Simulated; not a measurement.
Start of a relaxation of TiSe2 on TiSe2 on TiSe2 on TiSe2 (TiSe2 octahedral (1T); facing atoms over hollows or bridges):

```yaml
crystal:
  lattice:
    - [3.48297, 0.00000, 0.00000]
    - [-1.74149, 3.01634, 0.00000]
    - [0.00000, 0.00000, 39.70000]
  atoms:
    - { symbol: Se, position: [0.66667, 0.33333, 0.22670] }
    - { symbol: Ti, position: [0.00000, 0.00000, 0.26574] }
    - { symbol: Se, position: [0.33333, 0.66667, 0.30479] }
    - { symbol: Se, position: [0.00000, 0.00000, 0.38287] }
    - { symbol: Ti, position: [0.66667, 0.33333, 0.42191] }
    - { symbol: Se, position: [0.33333, 0.66667, 0.46096] }
    - { symbol: Se, position: [0.66667, 0.33333, 0.53904] }
    - { symbol: Ti, position: [0.00000, 0.00000, 0.57809] }
    - { symbol: Se, position: [0.33333, 0.66667, 0.61713] }
    - { symbol: Se, position: [0.00000, 0.00000, 0.69521] }
    - { symbol: Ti, position: [0.66667, 0.33333, 0.73426] }
    - { symbol: Se, position: [0.33333, 0.66667, 0.77330] }
```

Computed with PBE+D3(BJ) (plane waves to 420 eV, PAW). Spin–orbit coupling is left out; the runs are not spin-polarised. Its k-point mesh 15×15×1, Fermi–Dirac width 0.05 eV. A dipole correction is on.

Held fixed: the whole cell; free forces relaxed under 0.012 eV/Å.

### Question
What does it relax into, and how much energy is released?

### Answer
The energy falls by 0.026 eV, and the end has space group P3m1, which the start had and the run cannot lower; the largest move of an atom within the cell is 0.229 Å (Se3).

```yaml
crystal:
  lattice:
    - [3.48297, 0.00000, 0.00000]
    - [-1.74149, 3.01634, 0.00000]
    - [0.00000, 0.00000, 39.70000]
  atoms:
    - { symbol: Se, position: [0.66667, 0.33333, 0.23186] }
    - { symbol: Ti, position: [0.00000, 0.00000, 0.27128] }
    - { symbol: Se, position: [0.33333, 0.66667, 0.31056] }
    - { symbol: Se, position: [0.00000, 0.00000, 0.38464] }
    - { symbol: Ti, position: [0.66667, 0.33333, 0.42374] }
    - { symbol: Se, position: [0.33333, 0.66667, 0.46313] }
    - { symbol: Se, position: [0.66667, 0.33333, 0.53698] }
    - { symbol: Ti, position: [0.00000, 0.00000, 0.57605] }
    - { symbol: Se, position: [0.33333, 0.66667, 0.61548] }
    - { symbol: Se, position: [0.00000, 0.00000, 0.68951] }
    - { symbol: Ti, position: [0.66667, 0.33333, 0.72860] }
    - { symbol: Se, position: [0.33333, 0.66667, 0.76818] }
```
